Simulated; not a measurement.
P under a change: Li interstitial (started 2.01 Å from the nearest host atom), symmetric start

The reference is an 8-atom supercell of P in the black-P type structure (space group Cmce, No. 64; a = 3.3226 Å, b = 10.1942 Å, c = 4.1629 Å; layered, stacked along the Cartesian y axis) at its relaxed geometry.

It is then changed as follows: one Li atom is added inside a puckered P layer, at its mid-plane and not in the gap between layers, starting 2.01 Å from the nearest host atom, atoms relaxed at fixed cell.

The values are results of PBE-D3(BJ)/PAW, scalar-relativistic without spin-orbit coupling, earlier PAW set, not measurements. k-mesh 7×7×7 (Γ-centred); smearing 0.05 eV (Fermi–Dirac).

| quantity | base | changed | shift |
|---|---|---|---|
| pressure | 0.0 GPa | 3.1 GPa | +3.1 GPa |
| largest displacement of a host atom from its site in the perfect cell | – | 1.02 Å | – |
| final site of the added atom | – | 8 P at 2.31–3.00 Å | – |

The cell is small, so the values are those of an ordered compound at a high defect concentration; dilute-limit values will differ. The defect started on the symmetric site and kept its symmetry, so it may sit on a saddle. The final runs are not spin-polarised. The defect cell is not spin-polarised.
